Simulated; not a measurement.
Start of a relaxation of fcc Ni, ferromagnetic (0 0 1) on germanium (0 0 1) (film strained to the substrate, started from cuts of the bulks and a machine-learned relaxation; slabs Ge24 and Ni30, which can lie off the formulas; started ferromagnetic), prepared with a machine-learned potential:

```
CELL_PARAMETERS angstrom
      5.76000     0.00000     0.01849
      0.00000     5.76000     0.03181
     -0.14572     1.85053    26.41632
ATOMIC_POSITIONS crystal
  Ge 0.07559 0.93385 0.02744
  Ge 0.51933 0.50904 0.10124
  Ge 0.29181 0.34680 0.02640
  Ge 0.83349 0.53254 0.02779
  Ge 0.50853 0.95641 0.17488
  Ge 0.00205 0.45687 0.16950
  Ge 0.80462 0.15314 0.11592
  Ge 0.19106 0.80268 0.12072
  Ge 0.01189 0.91423 0.27971
  Ge 0.51580 0.40245 0.28306
  Ge 0.25541 0.19942 0.22638
  Ge 0.75517 0.67509 0.22738
  Ge 0.51864 0.85524 0.39216
  Ge 0.01711 0.37861 0.39039
  Ge 0.76729 0.13155 0.33778
  Ge 0.26487 0.64510 0.33478
  Ge 0.95473 0.91333 0.50335
  Ge 0.55274 0.27583 0.50065
  Ge 0.26228 0.10078 0.44281
  Ge 0.77648 0.60115 0.44961
  Ge 0.53151 0.58082 0.59659
  Ge 0.98884 0.39266 0.59876
  Ge 0.77222 0.98103 0.59425
  Ge 0.22803 0.56733 0.52204
  Ni 0.16348 0.74807 0.71889
  Ni 0.76173 0.94765 0.71750
  Ni 0.95764 0.34303 0.71780
  Ni 0.56752 0.54840 0.71772
  Ni 0.36493 0.14425 0.71866
  Ni 0.26335 0.46750 0.65833
  Ni 0.86904 0.67062 0.65406
  Ni 0.07160 0.06283 0.65386
  Ni 0.65404 0.26519 0.65171
  Ni 0.45609 0.87369 0.65275
  Ni 0.16478 0.70344 0.84317
  Ni 0.76594 0.90314 0.84330
  Ni 0.96461 0.30363 0.84295
  Ni 0.56327 0.50271 0.84382
  Ni 0.36265 0.10366 0.84305
  Ni 0.26382 0.42523 0.78027
  Ni 0.86340 0.62469 0.78100
  Ni 0.06259 0.02515 0.78073
  Ni 0.66265 0.22496 0.78129
  Ni 0.46516 0.82399 0.78120
  Ni 0.17124 0.65887 0.96959
  Ni 0.76006 0.86334 0.97082
  Ni 0.95703 0.25809 0.97195
  Ni 0.56523 0.46201 0.96605
  Ni 0.37783 0.05510 0.97080
  Ni 0.26052 0.37749 0.90624
  Ni 0.86841 0.58331 0.90597
  Ni 0.06533 0.98285 0.90694
  Ni 0.66662 0.18032 0.90538
  Ni 0.46515 0.78448 0.90526
```
Starting moments (μB, in the order of the record's atoms Ge Ge Ge Ge Ge Ge Ge Ge Ge Ge Ge Ge Ge Ge Ge Ge Ge Ge Ge Ge Ge Ge Ge Ge Ni Ni Ni Ni Ni Ni Ni Ni Ni Ni Ni Ni Ni Ni Ni Ni Ni Ni Ni Ni Ni Ni Ni Ni Ni Ni Ni Ni Ni Ni): 0.0 0.0 0.0 0.0 0.0 0.0 0.0 0.0 0.0 0.0 0.0 0.0 0.0 0.0 0.0 0.0 0.0 0.0 0.0 0.0 0.0 0.0 0.0 0.0 0.7 0.7 0.7 0.7 0.7 0.7 0.7 0.7 0.7 0.7 0.7 0.7 0.7 0.7 0.7 0.7 0.7 0.7 0.7 0.7 0.7 0.7 0.7 0.7 0.7 0.7 0.7 0.7 0.7 0.7.

Level of theory: PBE (plane waves to 420 eV, PAW). No spin–orbit coupling. Its k-point mesh 5×5×1, Fermi–Dirac width 0.05 eV.

Held fixed: cell quantities a, b, gamma; free forces relaxed under 0.04 eV/Å.

Problem. What does it relax into, and how much energy is released?

Solution. The energy falls by 0.690 eV, and the end has space group P1.

```
CELL_PARAMETERS angstrom
      5.75992    -0.00013     0.03555
     -0.00010     5.75983     0.05417
     -0.06948     1.94973    27.01856
ATOMIC_POSITIONS crystal
  Ge 0.07741 0.92933 0.03268
  Ge 0.53136 0.44328 0.09649
  Ge 0.30015 0.34664 0.02292
  Ge 0.80916 0.54357 0.02420
  Ge 0.50207 0.94545 0.17920
  Ge 0.99948 0.43967 0.17556
  Ge 0.81487 0.13492 0.12454
  Ge 0.23963 0.74082 0.12169
  Ge 0.99671 0.90447 0.28328
  Ge 0.50527 0.39282 0.28669
  Ge 0.25308 0.18121 0.23171
  Ge 0.74558 0.66213 0.23155
  Ge 0.49535 0.84542 0.39240
  Ge 0.00438 0.36802 0.39171
  Ge 0.75152 0.12332 0.34104
  Ge 0.24856 0.63225 0.33638
  Ge 0.97417 0.85531 0.50074
  Ge 0.54492 0.25027 0.50119
  Ge 0.25107 0.09046 0.44407
  Ge 0.74702 0.58068 0.44844
  Ge 0.52340 0.60784 0.59878
  Ge 0.01020 0.40625 0.59914
  Ge 0.77438 0.00778 0.58619
  Ge 0.26042 0.54319 0.52683
  Ni 0.16425 0.76598 0.71783
  Ni 0.76679 0.96176 0.71735
  Ni 0.95980 0.35751 0.71782
  Ni 0.57396 0.56310 0.71758
  Ni 0.37062 0.15589 0.71788
  Ni 0.26738 0.48235 0.66119
  Ni 0.86917 0.68976 0.65139
  Ni 0.07016 0.07499 0.65389
  Ni 0.66654 0.28294 0.65019
  Ni 0.46670 0.89602 0.65374
  Ni 0.16711 0.71286 0.84183
  Ni 0.76667 0.91266 0.84218
  Ni 0.96420 0.31428 0.84152
  Ni 0.56409 0.51214 0.84271
  Ni 0.36314 0.11349 0.84189
  Ni 0.26648 0.43764 0.77910
  Ni 0.86699 0.63666 0.78004
  Ni 0.06503 0.03729 0.77971
  Ni 0.66374 0.23758 0.78021
  Ni 0.46827 0.83598 0.77987
  Ni 0.16391 0.66565 0.96913
  Ni 0.76205 0.87313 0.96828
  Ni 0.95894 0.25967 0.97294
  Ni 0.56122 0.46752 0.96069
  Ni 0.36759 0.05599 0.96774
  Ni 0.25582 0.38503 0.90407
  Ni 0.86985 0.59024 0.90410
  Ni 0.06345 0.99063 0.90454
  Ni 0.66873 0.18478 0.90394
  Ni 0.46238 0.79500 0.90388
```
Starting moments (μB, in the order of the record's atoms Ge Ge Ge Ge Ge Ge Ge Ge Ge Ge Ge Ge Ge Ge Ge Ge Ge Ge Ge Ge Ge Ge Ge Ge Ni Ni Ni Ni Ni Ni Ni Ni Ni Ni Ni Ni Ni Ni Ni Ni Ni Ni Ni Ni Ni Ni Ni Ni Ni Ni Ni Ni Ni Ni): 0.0 0.0 0.0 0.0 0.0 0.0 0.0 0.0 0.0 0.0 0.0 0.0 0.0 0.0 0.0 0.0 0.0 0.0 0.0 0.0 0.0 0.0 0.0 0.0 0.7 0.7 0.7 0.7 0.7 0.7 0.7 0.7 0.7 0.7 0.7 0.7 0.7 0.7 0.7 0.7 0.7 0.7 0.7 0.7 0.7 0.7 0.7 0.7 0.7 0.7 0.7 0.7 0.7 0.7.
